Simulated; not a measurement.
System: cubic perovskite RbCaF3 (cubic form, which distorts at low temperature). Method: r²SCAN (plane waves, PAW).

Settings: plane-wave cutoff 560 eV, 8×8×8 k mesh, Fermi–Dirac smearing 0.01 eV, scalar-relativistic PAW data made under PBE.

Computed at the level's own relaxed cell.

Question: Estimate the smallest direct gap on the k points sampled, band gap and bulk modulus B0 that the calculation returns.

Answer: 
smallest direct gap on the k points sampled: 7.57 eV
band gap: 7.44 eV
bulk modulus B0: 55.1 GPa

Note: the relaxation could not lower the start's symmetry, so the cell can be a saddle point above a distorted one.

Spin–orbit coupling is not included.

Computed values are for the static lattice.

Cost on a shared machine: roughly 2.9 core-minutes.
